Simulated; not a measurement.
Input:

```
CELL_PARAMETERS angstrom
      4.05385     0.00000     0.00000
      0.00000     5.73302     0.00000
      0.00000     0.00000    23.10771
ATOMIC_POSITIONS crystal
  Se 0.75000 0.50258 0.31782
  Zn 0.25000 0.30382 0.34538
  Se 0.25000 0.98042 0.41282
  Zn 0.75000 0.72756 0.40862
  Se 0.75000 0.48759 0.50000
  Zn 0.25000 0.23365 0.50000
  Se 0.25000 0.98042 0.58718
  Zn 0.75000 0.72756 0.59138
  Se 0.75000 0.50258 0.68218
  Zn 0.25000 0.30382 0.65462
```

No spin polarisation.

Computed with PBE, no spin-orbit coupling, earlier PAW set. Γ-centred 8×6×1 mesh, Fermi–Dirac width 0.05 eV. The cell is a slab with vacuum along z.

Question: Predict the valence-band top at Γ (three highest levels, from the VBM).

Answer: 0.00, -0.22, -0.29 eV.

Question: What band gap does the calculation give?

Answer: 1.72 eV.

Question: What is the computed gap character?

Answer: Direct at Γ.

Question: Estimate the layer's space group (with vacuum).

Answer: Pmm2 (No. 25).

No phonon test of stability was made. The cell was made from ZnSe in the zinc blende structure (space group F-43m, No. 216) by this change: a free-standing slab of 5 layers (10 atoms, 2 a layer) is cut normal to [110], with 15 Å of vacuum and the in-plane cell held at bulk.
